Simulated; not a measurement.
A run: SiC with a change (P = 5 GPa); PBE (PAW, no spin-orbit coupling).

Input:

Input:
```yaml
crystal:
  lattice:
    - [3.0810423097, 0, 0]
    - [-1.5405211548, 2.6682609103, 0]
    - [0, 0, 15.1169303025]
  atoms:
    - { symbol: Si, position: [0, 0, 0.9998161356] }
    - { symbol: Si, position: [0, 0, 0.4998161356] }
    - { symbol: Si, position: [0.6666666667, 0.3333333333, 0.8330981633] }
    - { symbol: Si, position: [0.3333333333, 0.6666666667, 0.3330981633] }
    - { symbol: Si, position: [0.6666666667, 0.3333333333, 0.1666027767] }
    - { symbol: Si, position: [0.3333333333, 0.6666666667, 0.6666027767] }
    - { symbol: C, position: [0, 0, 0.874473649] }
    - { symbol: C, position: [0, 0, 0.374473649] }
    - { symbol: C, position: [0.6666666667, 0.3333333333, 0.7081001838] }
    - { symbol: C, position: [0.3333333333, 0.6666666667, 0.2081001838] }
    - { symbol: C, position: [0.6666666667, 0.3333333333, 0.0416090916] }
    - { symbol: C, position: [0.3333333333, 0.6666666667, 0.5416090916] }
basis: { ecutwfc: 420, ecutrho_ratio: 4, xc_grid: 2, fft_grid_basis: typed }
kpoints: { mp_grid: { grid: [10, 10, 2] } }
hamiltonian:
  xc: pbe
  dispersion: none
  pseudopotentials: { kind: paw }
scf: { occupations: { method: fermi_dirac, width: 0.05 } }
relax: { f_tol: 0.01, max_steps: 60, cell: { stress_tol: 0.02, p_target: 5.0 } }
output: { forces: true, stress: true }
checkpoint: { write: state.ck, write_every: 1000 }
```

Output (explanatory and most iteration lines left out):

```
Relaxation: its limit of steps is 60 (relax.max_steps)
Pseudopotential: Si, paw, valence charge 4
Pseudopotential: C, paw, valence charge 4
Crystal: 12 atoms, lattice volume = 124.277 Å³
Basis set: ecut = 420 eV, 2415 PW (Γ), exchange–correlation on 48×48×216 points (8 copies of the dense FFT grid, shifted against one another)
Bands: 36, of which v1, the nominal top of the filled ones, is band 24 counted from 1 (23 counted from 0)
Symmetry: 12 space group operations
Space group: P63mc (ITA 186), of the structure as read, at distance tolerance 5.0e-5 Å
k-points: 28 of 200
Functional: x = pbe(κ = 0.804, μ = 0.2195149727645171), c = pbe(β = 0.06672455060314922)
SCF iter   1: F=—  HF=-5322.953496 eV  |F-HF|=—  |Δ(HF+E_count)|=         —  Δρ=2.67e-3  dr2=9.31e-3  ethr=1.77e-3  ⟨swp⟩=6.7  Hψ=5274  notcnv=0  defer=22
SCF iter   2: F=—  HF=-5322.953126 eV  |F-HF|=—  |Δ(HF+E_count)|=   3.71e-4  Δρ=7.26e-4  dr2=2.95e-4  ethr=1.94e-5  ⟨swp⟩=2.3  Hψ=1861  notcnv=0  defer=65
SCF 1 converged in 6 iterations: F = -5322.953523 eV  dr2 = 7.42e-9
relax step   1: F+E_penalty+E_count = -5322.95352332 eV  Δ(F+E_penalty+E_count) = +0.000e0 eV  max|allowed force component| = 1.792e-4 eV/Å  Δτ_max = 0.0000 Å  P = +2.985 GPa  Ω = 124.277 Å³  (6 SCF iters, dr2 threshold 1.00e-7 eV, accepted)
[... steps 2 to 6 left out; step 5 was an SCF on a re-selected basis ...]
relax step   7: F+E_penalty+E_count = -5322.92628944 eV  Δ(F+E_penalty+E_count) = +6.407e-5 eV  max|allowed force component| = 6.226e-5 eV/Å  Δτ_max = 0.0000 Å  P = +4.999 GPa  Ω = 123.186 Å³  stress off target by 8.36e-4 GPa  SCF on the basis re-selected at this cell (its energy is not comparable with the rows above)  (6 SCF iters)
SCF converged after 6 iterations
Free energy (F): -5322.926289 eV
Internal energy: -5322.926289 eV  (E = F + TS)
E sigma→0 (E₀):  -5322.926289 eV
Fermi energy:    10.635235 eV
--- Forces (eV/Å), atoms counted from 1 ---
  atom   1  Si     0.00000000     0.00000000     0.00004727
  atom   2  Si    -0.00000000    -0.00000000     0.00004727
  atom   3  Si    -0.00000000    -0.00000000     0.00005727
  atom   4  Si     0.00000000     0.00000000     0.00005727
  atom   5  Si     0.00000000     0.00000000     0.00006214
  atom   6  Si    -0.00000000    -0.00000000     0.00006214
  atom   7  C     -0.00000000     0.00000000    -0.00005408
  atom   8  C      0.00000000    -0.00000000    -0.00005408
  atom   9  C      0.00000000     0.00000000    -0.00005531
  atom  10  C     -0.00000000    -0.00000000    -0.00005531
  atom  11  C     -0.00000000    -0.00000000    -0.00005801
  atom  12  C      0.00000000     0.00000000    -0.00005801
--- Stress (GPa, compression-positive) ---
        4.999164       0.000000       0.000000
        0.000000       4.999164      -0.000000
        0.000000      -0.000000       4.999852
  P = ⅓ Tr σ = 4.9994 GPa (49.994 kbar)
--- Relaxed structure (5 steps of the walk, 5 accepted, 2 SCFs on fresh bases) ---
  cell:  # Å, volume = 123.1857 Å³
    - [3.0720077054522217, -2.8782821187112516e-11, -2.276162835941374e-18]
    - [-1.536003852701184, 2.6604367135575586, 1.1044858623558219e-18]
    - [-1.1167842401893944e-17, -1.903343374183397e-19, 15.072491955867575]
  atoms:
    - { symbol: Si, position: [-2.9434024935532272e-21, -3.1525065777188567e-32, 0.9998115040464953] }
    - { symbol: Si, position: [-2.943402493552842e-21, -3.230145628601967e-32, 0.4998115040464953] }
    - { symbol: Si, position: [0.6666666666666666, 0.3333333333333333, 0.8331005389388059] }
    - { symbol: Si, position: [0.3333333333333333, 0.6666666666666666, 0.333100538938806] }
    - { symbol: Si, position: [0.6666666666666666, 0.3333333333333333, 0.166602902388871] }
    - { symbol: Si, position: [0.3333333333333333, 0.6666666666666666, 0.6666029023888709] }
    - { symbol: C, position: [1.6737628422313186e-21, 1.8970409952214273e-32, 0.8744762827282023] }
    - { symbol: C, position: [1.6737628422309334e-21, 1.7270174923184917e-32, 0.3744762827282023] }
    - { symbol: C, position: [0.6666666666666666, 0.3333333333333333, 0.7081014705031303] }
    - { symbol: C, position: [0.3333333333333333, 0.6666666666666666, 0.2081014705031304] }
    - { symbol: C, position: [0.6666666666666666, 0.3333333333333333, 0.04160730139449514] }
    - { symbol: C, position: [0.3333333333333333, 0.6666666666666666, 0.5416073013944951] }
```

Each relaxation kept the symmetry of its starting cell; stability was not tested.
